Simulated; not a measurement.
# A computed series for TiAl: element substitutions

Base system: TiAl (space group P4/mmm, No. 123; a = 2.797 Å, c = 4.032 Å).

Each row replaces one element on all its sites; cell and atoms are relaxed.

Levels (PAW): PBEsol (420 eV, no spin-orbit coupling); r2SCAN (500 eV, no spin-orbit coupling).

Pressures by level, all at the geometries relaxed with PBEsol:

```tsv
case	PBEsol	r2SCAN
base	0.0 GPa	2.2 GPa
Ti → Gd	0.0 GPa	2.5 GPa
Al → Na	0.0 GPa	1.2 GPa
```

Magnetic state unchecked against other starts. The state of the f shell was not checked for lower solutions. Higher levels are single points at the geometry relaxed with the first level. Swap products start from the parent's structure and symmetry; they can be hypothetical, and stability was not tested. GdAl relaxed to a cubic CsCl-type cell (Pm-3m, a = 3.584 Å) and was run ferromagnetic. NaTi stayed tetragonal but stretched strongly along c (a = 2.666 Å, c = 5.858 Å). No spin polarisation for TiAl and NaTi.
